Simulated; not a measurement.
A self-consistent single point of PtAs2 (Pa-3, 12 atoms in the cell) with the unnamed code

Computed with PBE, PAW files (plane waves; the unnamed code).

The input file:

Unnamed-code input:
```yaml
crystal:
  lattice:
    - [5.968806, 0.000000, 0.000000]
    - [0.000000, 5.968806, 0.000000]
    - [0.000000, 0.000000, 5.968806]
  atoms:
    - { symbol: As, position: [0.617000, 0.883000, 0.117000] }
    - { symbol: As, position: [0.117000, 0.617000, 0.883000] }
    - { symbol: As, position: [0.617000, 0.617000, 0.617000] }
    - { symbol: As, position: [0.383000, 0.383000, 0.383000] }
    - { symbol: As, position: [0.883000, 0.117000, 0.617000] }
    - { symbol: As, position: [0.883000, 0.383000, 0.117000] }
    - { symbol: As, position: [0.117000, 0.883000, 0.383000] }
    - { symbol: As, position: [0.383000, 0.117000, 0.883000] }
    - { symbol: Pt, position: [0.000000, 0.500000, 0.500000] }
    - { symbol: Pt, position: [0.500000, 0.000000, 0.500000] }
    - { symbol: Pt, position: [0.000000, 0.000000, 0.000000] }
    - { symbol: Pt, position: [0.500000, 0.500000, 0.000000] }
basis:
  ecutwfc: 420.0 eV
kpoints:
  mp_grid: { grid: [5, 5, 5] }
hamiltonian:
  xc: pbe
  pseudopotentials: { paw: { folder: ./paw }, kind: paw }
scf:
  occupations: { method: fermi_dirac, width: 0.01 eV }
output:
  forces: true
  eigenvalues: true
  stress: true
```

Output (repeated stretches shortened):

```
WARN dft: RAYON_NUM_THREADS=1 ignored (pool sized by the plan → 1); use --threads N
Pseudopotentials: kind: paw
Pseudopotential: As, paw, valence charge 15
Pseudopotential: Pt, paw, valence charge 18
Crystal: 12 atoms, lattice volume = 212.649 Å³
Basis set: ecut = 420 eV, 4139 PW (Γ), exchange–correlation on 80×80×80 points (8 copies of the dense FFT grid, shifted against one another)
Bands: 116, of which v1, the nominal top of the filled ones, is band 96 counted from 1 (95 counted from 0)
Symmetry: 24 space group operations
Space group: Pa-3 (ITA 205), of the structure as read, at distance tolerance 6.0e-5 Å
k-points: 11 of 125
Initial density: superposition of atomic densities (chi_scale 0.1, normalization cell, long waves kept (reshape's long-wave potential 0.00 eV rms))
Initial wavefunctions: pseudopotential atomic-orbital guess
Eigensolver: davidson
Functional: x = pbe(κ = 0.804, μ = 0.2195149727645171), c = pbe(β = 0.06672455060314922)
SCF iter   1: F=—  HF=-88958.385032 eV  |F-HF|=—  |Δ(HF+E_count)|=         —  Δρ=9.46e-2  dr2=2.35e1  ethr=3.10e-3  ⟨swp⟩=6.0  Hψ=4382  notcnv=0
all-band conjugate gradients solve this SCF's bands
preconditioner: auto → Resta (q_TF=auto, 2.682 Å⁻¹)
SCF iter   2: F=—  HF=-88954.837264 eV  |F-HF|=—  |Δ(HF+E_count)|=    3.55e0  Δρ=4.47e-2  dr2=5.03e0  ethr=3.10e-3  ⟨swp⟩=2.0  Hψ=1793  notcnv=0  defer=156
SCF iter   3: F=—  HF=-88953.986137 eV  |F-HF|=—  |Δ(HF+E_count)|=   8.51e-1  Δρ=6.99e-3  dr2=8.32e-2  ethr=2.62e-3  ⟨swp⟩=2.0  Hψ=1526  notcnv=0  defer=156
SCF iter   4: F=—  HF=-88953.983283 eV  |F-HF|=—  |Δ(HF+E_count)|=   2.85e-3  Δρ=1.23e-3  dr2=2.44e-3  ethr=4.33e-5  ⟨swp⟩=3.2  Hψ=2450  notcnv=0  defer=160
SCF iter   5: F=—  HF=-88953.978350 eV  |F-HF|=—  |Δ(HF+E_count)|=   4.93e-3  Δρ=6.29e-4  dr2=7.37e-4  ethr=1.27e-6  ⟨swp⟩=2.0  Hψ=2072  notcnv=0  defer=160
SCF iter   6: F=—  HF=-88953.978601 eV  |F-HF|=—  |Δ(HF+E_count)|=   2.51e-4  Δρ=1.57e-4  dr2=5.67e-5  ethr=3.84e-7  ⟨swp⟩=2.0  Hψ=1611  notcnv=0  defer=160
SCF iter   7: F=—  HF=-88953.978453 eV  |F-HF|=—  |Δ(HF+E_count)|=   1.47e-4  Δρ=3.56e-5  dr2=2.23e-6  ethr=2.95e-8  ⟨swp⟩=2.0  Hψ=2066  notcnv=0  defer=160
SCF iter   8: F=-88953.978455 eV  HF=-88953.978455 eV  |F-HF|=2.50e-8  |Δ(HF+E_count)|=   1.94e-6  Δρ=5.92e-6  dr2=5.96e-8  ethr=5.21e-11  ⟨swp⟩=9.4  Hψ=7012  notcnv=0
SCF 1 converged in 8 iterations: F = -88953.978455 eV  dr2 = 5.96e-8
SCF converged after 8 iterations
Free energy (F): -88953.978455 eV
Harris-Foulkes:  -88953.978455 eV  (|F-HF|=2.50e-8)
Internal energy: -88953.978455 eV  (E = F + TS)
E sigma→0 (E₀):  -88953.978455 eV
Fermi energy:    15.098450 eV
--- Per-component energies (eV) ---
  E_band       = -2506.005616
  E_kinetic    = 3172.199240
  E_local      = -21291.152189  (includes V_loc(G=0)·N_el)
  E_nonlocal   = -2329.636058
  E_hartree    = 10903.707903
  E_xc         = -1500.385258
  E_vxc        = -1686.774148  (∫ρ·V_xc dr)
  E_paw        = -54047.936038  (= ΣΔE_a)
  E_vpaw       = -2178.054284  (= ΣTr[D̂ρ^β])
  E_aug_tail   = 0.004293  (compensation charges beyond the density's cutoff)
  E_ewald      = -23860.780349
  E_smearing   = -0.000000  (= −TS)
  E_closure    = 0.000000  (closes the sum)
  Σ components = -88953.978455   (vs F -88953.978455, Δ=0.00e0)
--- Forces (eV/Å), atoms counted from 1 ---
  atom   1  As    -0.01062203     0.01062203    -0.01062203
  atom   2  As    -0.01062203    -0.01062203     0.01062203
  atom   3  As    -0.01062203    -0.01062203    -0.01062203
  atom   4  As     0.01062203     0.01062203     0.01062203
  atom   5  As     0.01062203    -0.01062203    -0.01062203
  atom   6  As     0.01062203     0.01062203    -0.01062203
  atom   7  As    -0.01062203     0.01062203     0.01062203
  atom   8  As     0.01062203    -0.01062203     0.01062203
  atom   9  Pt     0.00000000     0.00000000    -0.00000000
  atom  10  Pt     0.00000000    -0.00000000    -0.00000000
  atom  11  Pt     0.00000000    -0.00000000    -0.00000000
  atom  12  Pt     0.00000000     0.00000000     0.00000000
  max |Σ_I F_I| component: 1.04e-17 eV/Å
--- Stress (GPa, compression-positive) ---
        6.779591      -0.000000       0.000000
       -0.000000       6.779591       0.000000
        0.000000       0.000000       6.779591
  P = ⅓ Tr σ = 6.7796 GPa (67.796 kbar)
  The stress holds the Pulay correction. Without it, at fixed plane waves, as pw.x and ABINIT print it: P = 6.7187 GPa
--- Band table (eV; the first three rows and the last of 11) ---
  k-point 0: bands = ["-84.3945", "-84.3945", "-84.3945", "-84.3945", "-38.5808", "-38.5808", "-38.5808", "-38.5798", "-38.5798", "-38.5794", "-38.5794", "-38.5794", "-38.4460", "-38.4457", "-38.4457", "-38.4457", "-20.9779", "-20.9779", "-20.9779", [...]
  k-point 1: bands = ["-84.3945", "-84.3945", "-84.3945", "-84.3945", "-38.5807", "-38.5807", "-38.5807", "-38.5799", "-38.5797", "-38.5795", "-38.5795", "-38.5794", "-38.4459", "-38.4458", "-38.4457", "-38.4457", "-20.9777", "-20.9777", "-20.9774", [...]
  k-point 2: bands = ["-84.3945", "-84.3945", "-84.3945", "-84.3945", "-38.5805", "-38.5805", "-38.5804", "-38.5801", "-38.5797", "-38.5797", "-38.5796", "-38.5795", "-38.4459", "-38.4458", "-38.4457", "-38.4457", "-20.9775", "-20.9774", "-20.9763", [...]
  k-point 10: bands = ["-84.3945", "-84.3945", "-84.3945", "-84.3945", "-38.5807", "-38.5806", "-38.5806", "-38.5806", "-38.5794", "-38.5794", "-38.5793", "-38.5793", "-38.4458", "-38.4458", "-38.4458", "-38.4458", "-20.9757", "-20.9757", [...]
```

The run converged in 8 iterations.

The starting cell has typed, rounded lattice constants, without a prior relaxation at this level. Its lattice was rescaled by a random factor within 2.5 % of one. Spin-orbit coupling is off. With a pressure of about 7 GPa the cell is away from its equilibrium volume at this level. The unnamed code's pressure includes its estimate of the finite-basis (Pulay) stress.
